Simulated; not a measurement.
Starting geometry of a relaxation of a model of amorphous Si₁₄Y₆Al₆O₄₆, as a machine-learned potential (CHGNet) left it. It is a model cell: composition and starting density were chosen by hand, and all elements were melted together.

```
Al3Y3O23Si7
1.0
    9.98421     0.00000     0.00000
    0.00000     9.98421     0.00000
    0.00000     0.00000     9.98421
Si Y Al O
14 6 6 46
Direct
  0.09068   0.70198   0.07713
  0.99488   0.48974   0.53382
  0.23818   0.04808   0.86414
  0.50432   0.33414   0.73663
  0.82798   0.74886   0.44334
  0.29076   0.53544   0.63413
  0.78690   0.38704   0.74798
  0.85276   0.56158   0.18788
  0.85000   0.63983   0.91025
  0.29284   0.81868   0.70280
  0.42037   0.65906   0.07887
  0.45851   0.36565   0.03168
  0.41249   0.02113   0.27488
  0.76722   0.10783   0.90495
  0.99198   0.86292   0.75207
  0.95379   0.02974   0.12451
  0.24970   0.70249   0.33530
  0.24216   0.05197   0.51077
  0.65005   0.88956   0.66582
  0.57894   0.54265   0.40063
  0.20719   0.20481   0.10580
  0.59042   0.18518   0.48716
  0.51070   0.96057   0.99723
  0.85924   0.01924   0.44367
  0.71269   0.26867   0.20927
  0.98422   0.24231   0.34386
  0.42810   0.89388   0.66018
  0.51115   0.20647   0.64188
  0.78558   0.23158   0.79770
  0.21093   0.88032   0.83728
  0.82289   0.40574   0.18394
  0.05233   0.21998   0.18613
  0.53120   0.99602   0.16978
  0.77900   0.62432   0.32023
  0.28533   0.10795   0.22595
  0.78967   0.64853   0.06104
  0.82776   0.15567   0.30971
  0.47410   0.52780   0.00236
  0.51638   0.29806   0.89338
  0.88313   0.40647   0.61931
  0.70746   0.06003   0.53040
  0.13221   0.50093   0.62261
  0.89887   0.00754   0.89396
  0.02346   0.40036   0.40348
  0.55112   0.31625   0.15348
  0.95166   0.64597   0.50353
  0.30754   0.66087   0.73775
  0.02679   0.10241   0.45407
  0.20978   0.10608   0.71610
  0.01675   0.59622   0.18232
  0.45031   0.64261   0.24200
  0.33511   0.89078   0.34612
  0.17908   0.84070   0.58339
  0.85520   0.87453   0.33225
  0.63529   0.43370   0.70125
  0.84559   0.48378   0.86539
  0.24922   0.65713   0.08960
  0.13326   0.10248   0.97712
  0.45429   0.10121   0.41219
  0.76757   0.15796   0.05988
  0.63775   0.33060   0.39671
  0.01605   0.68474   0.92758
  0.30024   0.33894   0.05223
  0.87254   0.87800   0.57284
  0.64040   0.00494   0.87634
  0.67435   0.72271   0.51228
  0.79751   0.74699   0.80233
  0.36597   0.41255   0.70434
  0.08185   0.84860   0.14039
  0.38085   0.05642   0.93493
  0.47307   0.78888   0.00223
  0.35628   0.57453   0.48754
```

Calculation: PBE, scalar-relativistic without spin-orbit coupling (plane waves to 420 eV, PAW). Sampling: the zone centre alone; Fermi-Dirac width 0.02 eV; no spin polarisation. The cell may change its volume and shape.

Cut-offs for bonds: Si-Si 2.60 Å, Si-Y 3.09 Å, Si-Al 2.55 Å, Si-O 2.04 Å, Y-Y 3.74 Å, Y-Al 3.20 Å, Y-O 3.06 Å, Al-Al 2.66 Å, Al-O 2.24 Å, O-O 1.58 Å. Two cations that share two anions don't count as bonded, nor two that share one unless they lie closer than Si-Si 2.38 Å, Si-Y 3.01 Å, Si-Al 2.48 Å, Y-Y 3.64 Å, Y-Al 3.11 Å, Al-Al 2.59 Å.

Task: What does the relaxation do?

Result: The energy falls by 8 meV/atom in 20 steps, and the largest force component goes from 0.48 to 0.018 eV/Å. The calculation finished and met its thresholds. The volume changes by -1.0 %, to 985.6 Å³ (the energy change holds a step of up to some meV/atom where a fresh plane-wave basis is taken at the new cell). Stress components of up to 0.0 GPa stay. Mean coordination at one set of cut-offs (metal atoms count anions alone where O, N, F or Cl are present): Si 4.07 to 4.07, Y 6.33 to 6.33, Al 4.33 to 4.50, O 2.63 to 2.65.

Task: Which 12 atoms move most, and how (Å, apart from the cell's own change and a common shift)?

Result: 
| atom | dx | dy | dz |
|---|---|---|---|
| O31 | 0.25 | -0.12 | 0.38 |
| O69 | -0.26 | 0.02 | -0.38 |
| O46 | 0.29 | 0.06 | -0.29 |
| O40 | -0.19 | 0.20 | -0.29 |
| O45 | 0.20 | 0.29 | -0.06 |
| O27 | 0.14 | -0.25 | 0.21 |
| O36 | 0.05 | -0.33 | 0.00 |
| O55 | -0.17 | 0.02 | -0.27 |
| O35 | -0.09 | 0.09 | 0.27 |
| O56 | -0.17 | 0.04 | -0.23 |
| Si7 | -0.15 | 0.10 | -0.22 |
| Al26 | -0.14 | 0.20 | -0.15 |
